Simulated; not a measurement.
Base system: ZnO in the wurtzite structure (space group P6_3mc, No. 186; a = 3.230 Å, c = 5.215 Å).

The other end (x = 1) is ZnS in the wurtzite structure (space group P6_3mc, No. 186): 19.23 Å³/atom, gap 2.15 eV.

The values are results of DFT with PBEsol, PAW potentials and a 420 eV plane-wave cutoff, without spin-orbit coupling, not measurements.

Base values:

```
Item                                  Value
---------------------  --------------------
Band gap                            0.70 eV
Valence-band top at Γ  0.00, 0.00, -0.10 eV
```

The change: a fraction x = 0.75 of the O sites is given to S, ordered in a cell of 8 atoms (starting symmetry Cm) and fully relaxed.

Starting cell:

```xyz
8
Lattice="-3.6759 0.0000 0.0000 0.0000 -6.3668 0.0000 1.8379 3.1834 5.9351" Properties=species:S:1:pos:R:3 pbc="T T T"
Zn    -1.8379    -5.3057     0.0121
Zn     0.0000    -2.1223     0.0121
Zn     0.0000    -4.2446     2.9797
Zn    -1.8379    -1.0611     2.9797
S     -1.8379     1.0611     3.6985
O      0.0000    -2.1223     3.6985
S      0.0000    -4.2446     0.7310
S     -1.8379    -1.0611     0.7310
```

Question: How does this affect the band gap and valence-band top at Γ?

Answer: The band gap falls by 0.016 eV to 0.69 eV; the valence-band top at Γ (three highest levels, from the VBM) changes from 0.00, 0.00, -0.10 eV to 0.00, -0.02, -0.28 eV.

Each cell is one ordered arrangement of few atoms, which overstates ordering effects compared with a random alloy. No phonon test of stability was made.
